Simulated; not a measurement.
Consider interstitial H in silicon strained by -1.5 % along x and y, z held, charge state +1. Calculation: PBE, PAW (plane waves to 420 eV).

64-site cell at the strained lattice (strain from the relaxed PBE one, atoms relaxed), a 2×2×2 k-point mesh shifted by half a step, smearing 0.01 eV, spin-restricted, no finite-size correction. Energies are static. The charge state is imposed; whether it is stable for some Fermi level was not computed. Sites that were not tried may lie lower.

Barriers: single points on a 3×3×3 k-point mesh shifted by half a step at the bands' geometries.

Relaxed starting cell (atoms counted from 1):

```yaml
crystal:
  lattice:
    - [10.77590, 0.00000, 0.00000]
    - [0.00000, 10.77590, 0.00000]
    - [0.00000, 0.00000, 10.94000]
  atoms:
    - { symbol: Si, position: [0.00295, 0.99454, 0.25569] }
    - { symbol: Si, position: [0.99928, 0.00006, 0.74943] }
    - { symbol: Si, position: [0.99923, 0.50112, 0.25050] }
    - { symbol: Si, position: [0.00171, 0.50294, 0.74743] }
    - { symbol: Si, position: [0.49918, 0.99955, 0.25085] }
    - { symbol: Si, position: [0.50027, 0.00000, 0.75039] }
    - { symbol: Si, position: [0.50025, 0.49991, 0.25029] }
    - { symbol: Si, position: [0.50084, 0.50061, 0.74983] }
    - { symbol: Si, position: [0.13037, 0.38023, 0.12827] }
    - { symbol: Si, position: [0.12590, 0.37572, 0.62424] }
    - { symbol: Si, position: [0.12538, 0.87430, 0.12429] }
    - { symbol: Si, position: [0.12536, 0.87523, 0.62540] }
    - { symbol: Si, position: [0.62441, 0.37526, 0.12422] }
    - { symbol: Si, position: [0.62540, 0.37516, 0.62536] }
    - { symbol: Si, position: [0.62236, 0.87220, 0.12686] }
    - { symbol: Si, position: [0.62486, 0.87466, 0.62585] }
    - { symbol: Si, position: [0.02239, 0.27216, 0.97861] }
    - { symbol: Si, position: [0.00040, 0.25022, 0.50084] }
    - { symbol: Si, position: [0.00036, 0.74953, 0.00018] }
    - { symbol: Si, position: [0.00096, 0.74935, 0.50111] }
    - { symbol: Si, position: [0.49964, 0.25020, 0.00018] }
    - { symbol: Si, position: [0.49972, 0.25066, 0.50100] }
    - { symbol: Si, position: [0.49936, 0.74913, 0.99968] }
    - { symbol: Si, position: [0.50018, 0.75001, 0.50037] }
    - { symbol: Si, position: [0.12539, 0.12599, 0.37618] }
    - { symbol: Si, position: [0.13099, 0.12263, 0.86955] }
    - { symbol: Si, position: [0.12533, 0.62521, 0.37516] }
    - { symbol: Si, position: [0.12577, 0.62608, 0.87468] }
    - { symbol: Si, position: [0.62265, 0.12367, 0.37776] }
    - { symbol: Si, position: [0.62434, 0.12604, 0.87518] }
    - { symbol: Si, position: [0.62475, 0.62445, 0.37572] }
    - { symbol: Si, position: [0.62538, 0.62514, 0.87519] }
    - { symbol: Si, position: [0.25104, 0.00006, 0.00103] }
    - { symbol: Si, position: [0.25019, 0.99998, 0.50025] }
    - { symbol: Si, position: [0.25269, 0.50251, 0.99882] }
    - { symbol: Si, position: [0.25076, 0.50055, 0.49958] }
    - { symbol: Si, position: [0.74468, 0.99454, 0.99767] }
    - { symbol: Si, position: [0.74970, 0.99953, 0.50114] }
    - { symbol: Si, position: [0.75017, 0.50095, 0.00105] }
    - { symbol: Si, position: [0.75021, 0.49998, 0.50025] }
    - { symbol: Si, position: [0.37537, 0.37501, 0.37523] }
    - { symbol: Si, position: [0.37625, 0.37560, 0.87463] }
    - { symbol: Si, position: [0.37464, 0.87455, 0.37567] }
    - { symbol: Si, position: [0.37526, 0.87513, 0.87531] }
    - { symbol: Si, position: [0.87621, 0.37521, 0.37613] }
    - { symbol: Si, position: [0.87263, 0.38060, 0.86980] }
    - { symbol: Si, position: [0.87381, 0.87221, 0.37802] }
    - { symbol: Si, position: [0.87619, 0.87421, 0.87517] }
    - { symbol: Si, position: [0.25123, 0.24904, 0.25048] }
    - { symbol: Si, position: [0.25335, 0.25152, 0.74715] }
    - { symbol: Si, position: [0.25018, 0.75007, 0.25014] }
    - { symbol: Si, position: [0.25078, 0.75064, 0.74986] }
    - { symbol: Si, position: [0.74497, 0.25288, 0.25535] }
    - { symbol: Si, position: [0.75019, 0.24906, 0.74940] }
    - { symbol: Si, position: [0.74970, 0.74899, 0.25085] }
    - { symbol: Si, position: [0.75031, 0.75008, 0.75027] }
    - { symbol: Si, position: [0.37581, 0.12493, 0.12528] }
    - { symbol: Si, position: [0.37633, 0.12439, 0.62422] }
    - { symbol: Si, position: [0.37591, 0.62561, 0.12577] }
    - { symbol: Si, position: [0.37537, 0.62519, 0.62511] }
    - { symbol: Si, position: [0.85330, 0.10297, 0.14671] }
    - { symbol: Si, position: [0.87518, 0.12498, 0.62459] }
    - { symbol: Si, position: [0.87512, 0.62566, 0.12528] }
    - { symbol: Si, position: [0.87471, 0.62592, 0.62432] }
    - { symbol: H, position: [0.93777, 0.18494, 0.06001] }
```
Cell charge +1.

End state 1 differs by these moves (Å; atoms that move under 0.08 Å are left out):

| atom | element | Δx | Δy | Δz |
|---|---|---|---|---|
| 17 | Si | -0.16 | -0.16 | 0.22 |
| 26 | Si | -0.06 | 0.02 | 0.07 |
| 30 | Si | -0.06 | 0.01 | -0.07 |
| 37 | Si | -0.17 | -0.16 | -0.20 |
| 46 | Si | 0.02 | -0.06 | 0.06 |
| 48 | Si | 0.01 | -0.06 | -0.06 |
| 61 | Si | 0.47 | 0.47 | -0.01 |
| 65 | H | -1.26 | -1.18 | -0.19 |

### Question
Estimate the forward and backward barriers to end state 1 that PBE, PAW returns for this input.

### Answer
forward 0.33 eV, backward 0.33 eV; at the saddle point atom 65 has neighbours Si at 1.59, 2 Si at 1.96 Å. The saddle point's order was not checked, and it lies on a symmetry element of the cell, where a band can be held.

End state 2 differs by these moves (Å; atoms that move under 0.08 Å are left out):

```
atom  element     Δx     Δy     Δz
----  -------  -----  -----  -----
17         Si  -0.18  -0.18   0.21
26         Si  -0.05   0.02   0.06
37         Si  -0.18  -0.18  -0.21
48         Si   0.02  -0.05  -0.06
61         Si   0.48   0.48   0.00
65          H  -1.32  -1.32   0.00
```

### Question
Give the forward and backward barriers to end state 2 at the level PBE, PAW.

### Answer
forward 0.33 eV, backward 0.33 eV; at the saddle point atom 65 has neighbours Si at 1.58, 2 Si at 1.97 Å. The saddle point's order was not checked, and it lies on a symmetry element of the cell, where a band can be held.
